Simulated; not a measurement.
Exchange in V$_{2}$O$_{3}$ (R-3c, corundum, 10 atoms a cell, 10.4 Å³ an atom, -4 GPa at this level, U_eff V 3.2 eV)

Level of theory: PBEsol+U (plane waves, PAW).

Cell vectors (Å): (2.539, 1.466, 4.640); (-2.539, 1.466, 4.640); (0.000, -2.932, 4.640).

Couplings at constrained moments on a 6×6×6 mesh, U_eff V 3.25 eV. Fermi-Dirac width 0.05 eV. Tables hold the largest couplings alone.

J is given for unit vectors with both (i,j) and (j,i) in the sum; positive is ferromagnetic.

Imposed reference state: ferromagnetic, moments V7 1.57, V8 1.57, V9 1.57, V10 1.57 μB.

| site | partner | distance (Å) | neighbours | J (meV) |
|---|---|---|---|---|
| V7 | V8 | 2.82 | 1 | 1.18 |
| V9 | V10 | 2.82 | 1 | 1.18 |
| V7 | V9 | 2.97 | 3 | -0.25 |
| V8 | V10 | 2.97 | 3 | -0.25 |
| V7 | V8 | 3.45 | 3 | 1.38 |
| V9 | V10 | 3.45 | 3 | 1.38 |
| V7 | V10 | 3.74 | 6 | 1.82 |
| V8 | V9 | 3.74 | 6 | 1.82 |
| V7 | V7 | 5.08 | 6 | -0.39 |
| V8 | V8 | 5.08 | 6 | -0.39 |
| V9 | V9 | 5.08 | 6 | -0.39 |
| V10 | V10 | 5.08 | 6 | -0.39 |
| V7 | V8 | 6.14 | 3 | -0.19 |
| V9 | V10 | 6.14 | 3 | -0.19 |

What follows for the magnetic order?

The imposed order is stable against small rotations, though it was not shown to be the lowest; its couplings give 59 K (Tyablikov) and 94 K (mean field) for classical moments. These are temperatures of the imposed ferromagnet, not of real V$_{2}$O$_{3}$, which is a paramagnetic metal in the corundum phase and orders antiferromagnetically in its monoclinic low-temperature phase.
